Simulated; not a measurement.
Structure of amorphous Ru40P10 (periodic cell):

```
CELL_PARAMETERS angstrom
      8.82087     0.21783     0.25298
      0.21783     8.66842     0.10339
      0.25298     0.10339     9.09876
ATOMIC_POSITIONS crystal
  Ru 0.33861 0.74141 0.69082
  Ru 0.31912 0.77785 0.05455
  Ru 0.93185 0.65941 0.65746
  Ru 0.39455 0.61370 0.33746
  Ru 0.32860 0.23498 0.36094
  Ru 0.04122 0.05682 0.38996
  Ru 0.79648 0.88632 0.84088
  Ru 0.72703 0.17717 0.82369
  Ru 0.25168 0.10595 0.11806
  Ru 0.16638 0.45226 0.49056
  Ru 0.68895 0.57095 0.45806
  Ru 0.81327 0.26121 0.43275
  Ru 0.88351 0.94613 0.11648
  Ru 0.38807 0.91186 0.29345
  Ru 0.06778 0.90328 0.71511
  Ru 0.01462 0.21450 0.64694
  Ru 0.45115 0.28473 0.85650
  Ru 0.11641 0.61673 0.23576
  Ru 0.54933 0.14293 0.58591
  Ru 0.65401 0.04745 0.30584
  Ru 0.78260 0.23719 0.10787
  Ru 0.44639 0.45363 0.59039
  Ru 0.62863 0.63659 0.74603
  Ru 0.32745 0.01602 0.83432
  Ru 0.86534 0.80395 0.37330
  Ru 0.17520 0.47779 0.78017
  Ru 0.86029 0.43510 0.84170
  Ru 0.00803 0.68225 0.94719
  Ru 0.63622 0.76361 0.20839
  Ru 0.57506 0.36042 0.31069
  Ru 0.16366 0.76692 0.47137
  Ru 0.05526 0.31219 0.26017
  Ru 0.28373 0.01247 0.55027
  Ru 0.29933 0.43113 0.09878
  Ru 0.82041 0.99626 0.57384
  Ru 0.58978 0.48514 0.03652
  Ru 0.83795 0.51802 0.17750
  Ru 0.55678 0.99506 0.02718
  Ru 0.01213 0.16378 0.92400
  Ru 0.56625 0.83754 0.50131
  P  0.39430 0.56624 0.88051
  P  0.48946 0.22838 0.11707
  P  0.69717 0.37338 0.64953
  P  0.11588 0.91868 0.95989
  P  0.55896 0.91616 0.74393
  P  0.11458 0.87565 0.22536
  P  0.93868 0.53242 0.41826
  P  0.27829 0.24909 0.66830
  P  0.05427 0.40317 0.01949
  P  0.74635 0.67942 0.98478
```

Computed with PBE, scalar-relativistic without spin-orbit coupling (plane waves to 420 eV, PAW). Neutral PBE cell, which sets pressure and energy: sampling: a 2×2×2 Γ-centred mesh; Fermi-Dirac width 0.1 eV; no spin polarisation.

A CHGNet melt-quench gave the starting glass, which DFT then relaxed. The hot cell started wider than the set density and was brought back towards it in steps. It is the lowest in DFT energy of 3 quenches. It is a model cell: composition and starting density were chosen by hand, and all elements were melted together. No dispersion term was used. Its density started from a set value of 10.63 and ended at 10.40 g/cm³. The simulated quench (nominally 310 K/ps over its main leg) is rapid and tends to freeze in more defects than a deposited or slowly cooled glass has. A cell of this size samples the disorder only roughly. Volume and shape were free in the relaxation, which ran on one k-point, so the pressure left on the denser mesh (0.35 GPa) mainly reflects the change of sampling.

Question: Give the spacing of the highest filled and lowest empty levels.

Answer: 
```yaml
Gap on a 2×2×2 Γ-centred mesh (PBE): none (metallic, the bands overlap at the Fermi level)
```

Neighbours within Ru-Ru 3.44 Å, Ru-P 3.02 Å, P-P 2.57 Å count as bonded.
